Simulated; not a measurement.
## MoS2 under a change: Mo → Re

The parent structure is MoS2 in the 3R-MoS2 type structure (space group R3m, No. 160; a = 3.153 Å, c = 17.994 Å (hexagonal axes); layered, stacked along the Cartesian z axis).

Modification: full substitution Mo → Re, then cell and atoms are relaxed.

All numbers come from PBE-D3(BJ) (PAW; 420 eV plane waves; no spin-orbit coupling), earlier PAW set. Γ-centred 17×17×17 mesh, Fermi–Dirac width 0.05 eV, for the changed cell.

```tsv
quantity	base	changed	shift
density	5.15 g/cm³	8.27 g/cm³	+3.126 g/cm³
c/a ratio	5.706	5.822	+0.1152
space group	R3m (No. 160)	R3m (No. 160)	–
shortest interatomic distance	2.399 Å	2.397 Å	-0.002 Å
band gap	0.77 eV	zero	–
```

Whether these cells are dynamically stable was not tested. As relaxed here, ReS2 is a hypothetical phase, not in the database extracts checked. The final runs are not spin-polarised. An odd electron count without spin: ReS2. ReS2 has a high density of states at the Fermi level and may be magnetic at this level.
